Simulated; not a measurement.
Consider CsPbCl₃ in the cubic perovskite structure (space group Pm-3m, No. 221).

```xyz
5
Lattice="5.7356 0.0000 0.0000 0.0000 5.7356 0.0000 0.0000 0.0000 5.7356" Properties=species:S:1:pos:R:3 pbc="T T T"
Cs     0.0000     0.0000     0.0000
Pb     2.8678     2.8678     2.8678
Cl     2.8678     0.0000     2.8678
Cl     0.0000     2.8678     2.8678
Cl     2.8678     2.8678     0.0000
```

Cartesian axes are those of the cell as printed.

Method: PBE/PAW, scalar-relativistic without spin-orbit coupling.

Base values:

The band gap is 2.21 eV.

Modification: compressive biaxial strain of 1.50 % in the plane normal to [111], as in epitaxy on a mismatched substrate; the out-of-plane cell vector and the atoms relax.

What happens to the out-of-plane strain?

The out-of-plane strain is +1.94 %.

What happens to the energy relative to the base?

The energy goes up by 1.2 meV/atom.

Estimate the effect on the band gap.

The band gap decreases by 0.08 eV, from 2.21 eV to 2.13 eV.

What does the calculation give for the in-plane stress after the change?

The mean in-plane stress (compression positive) amounts to +0.4 GPa.

Spin-orbit coupling, missing from the scalar runs, can matter with Pb. Stability against distortions was not tested. Many cubic perovskites are stable only at high temperature; tilts and polar distortions were not tested. This is not the structure that CsPbCl3 has at room temperature and ambient pressure.
